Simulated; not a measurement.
A computed series for CsSnBr3: pressure series

Start from CsSnBr3 in the cubic perovskite structure (space group Pm-3m, No. 221; a = 5.829 Å).

Cell and atoms are relaxed at each pressure.

The values are results of plane-wave PAW DFT at the r2SCAN level (unnamed code 500 eV), no SOC, not measurements.

Problem. Only one of these has no band gap. Which?
A. pressure 9 GPa
B. pressure 2.1 GPa
C. pressure −2 GPa

Solution. A, pressure 9 GPa. Computed: pressure 2.1 GPa: 0.15 eV; pressure 9 GPa: zero; pressure −2 GPa: 1.24 eV

A case with no gap was solved on a k-mesh chosen for an insulator, which is coarse for it. Load acts through the strain it causes; cell and atoms are relaxed under it. No phonon test of stability was made. Competing high-pressure phases were not computed. The final runs are not spin-polarised. Many cubic perovskites are stable only at high temperature; tilts and polar distortions were not tested. The zero or small gap of CsSnBr3 under pressure 2.1 GPa and CsSnBr3 under pressure 9 GPa can change with the level of theory.
